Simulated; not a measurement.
Worked example: self-consistent single point of a (001) slab of Tl (cut from a parent of space group no. 194; 4 atoms in the cell) in the unnamed code.

Level of theory: PBE (plane waves, PAW; the unnamed code).

```xyz
4
Lattice="3.4496 0.0000 0.0000 -1.7248 2.9875 0.0000 0.0000 0.0000 22.2552" Properties=species:S:1:pos:R:3 pbc="T T T"
Tl     1.7248     0.9958     9.7517
Tl     0.0000     1.9916     7.0000
Tl     1.7248     0.9958    15.2552
Tl     0.0000     1.9916    12.5035
```

Reference input (self-consistent single point, DFT, PBE, plane waves, default PAW files): basis.ecutwfc = 30.9 Ry; kpoints.mp_grid.grid = 10 10 1; hamiltonian.xc = pbe; hamiltonian.pseudopotentials = {kind: paw} (the program's default PAW files); scf.occupations.method = gaussian; scf.occupations.width = 0.0073 Ry. This run's input differs from it in these lines:

Unnamed-code input:
```diff
@@ -14,3 +14,3 @@
 kpoints:
-  mp_grid: { grid: [10, 10, 1] }
+  mp_grid: { grid: [18, 18, 1] }
 hamiltonian:
```

The program printed (abridged):

```
SCF iter   1: F=—  HF=-45776.213618 eV  |F-HF|=—  |Δ(HF+E_count)|=         —  Δρ=1.06e-3  dr2=1.01e-2  ethr=1.77e-3  ⟨swp⟩=6.3  Hψ=5260  notcnv=0
all-band conjugate gradients solve this SCF's bands
preconditioner: auto → LDOS
SCF iter   2: F=—  HF=-45776.211580 eV  |F-HF|=—  |Δ(HF+E_count)|=   2.04e-3  Δρ=9.03e-4  dr2=4.85e-3  ethr=1.94e-5  ⟨swp⟩=2.0  Hψ=2519  notcnv=0  defer=19
   [... lines left out ...]
SCF iter   4: F=—  HF=-45776.210784 eV  |F-HF|=—  |Δ(HF+E_count)|=   1.53e-4  Δρ=5.91e-5  dr2=3.34e-5  ethr=1.68e-6  ⟨swp⟩=3.0  Hψ=2156  notcnv=0  defer=19
SCF iter   5: F=—  HF=-45776.210692 eV  |F-HF|=—  |Δ(HF+E_count)|=   9.26e-5  Δρ=1.85e-5  dr2=2.66e-6  ethr=6.43e-8  ⟨swp⟩=3.0  Hψ=2150  notcnv=0  defer=18
SCF iter   6: F=—  HF=-45776.210691 eV  |F-HF|=—  |Δ(HF+E_count)|=   3.02e-7  Δρ=7.92e-6  dr2=3.81e-7  ethr=5.12e-9  ⟨swp⟩=2.2  Hψ=2044  notcnv=0  defer=18
SCF iter   7: F=-45776.210691 eV  HF=-45776.210691 eV  |F-HF|=2.12e-9  |Δ(HF+E_count)|=   2.65e-8  Δρ=1.34e-6  dr2=7.28e-9  ethr=1.92e-10  ⟨swp⟩=8.9  Hψ=5335  notcnv=0
SCF 1 converged in 7 iterations: F = -45776.210691 eV  dr2 = 7.28e-9
Free energy (F): -45776.210691 eV
Internal energy: -45776.201346 eV  (E = F + TS)
E sigma→0 (E₀):  -45776.206019 eV
Entropy (-TS):   -0.009345 eV (-2.336 meV/atom)
Fermi energy:    3.552767 eV
--- Forces (eV/Å), atoms counted from 1 ---
  atom   1  Tl    -0.00000000    -0.00000000     0.11318440
  atom   2  Tl    -0.00000000    -0.00000000    -0.17745389
  atom   3  Tl     0.00000000     0.00000000     0.17745389
  atom   4  Tl    -0.00000000     0.00000000    -0.11318440
--- Stress (GPa, compression-positive) ---
        1.037085       0.000000       0.000000
        0.000000       1.037085       0.000000
        0.000000       0.000000       0.805403
  P = ⅓ Tr σ = 0.9599 GPa (9.599 kbar)
  The stress holds the Pulay correction. Without it, at fixed plane waves, as pw.x and ABINIT print it: P = 0.9371 GPa
```

The run converged in 7 iterations. Against the reference run the free energy rises by 1.1 meV/atom and the largest force goes from 0.160 to 0.177 eV/Å.

The starting cell has typed, rounded lattice constants, without a prior relaxation at this level. The slab is cut from that crystal, and its faces are unrelaxed. Its lattice was rescaled by up to half a per cent. Spin-orbit coupling is off.
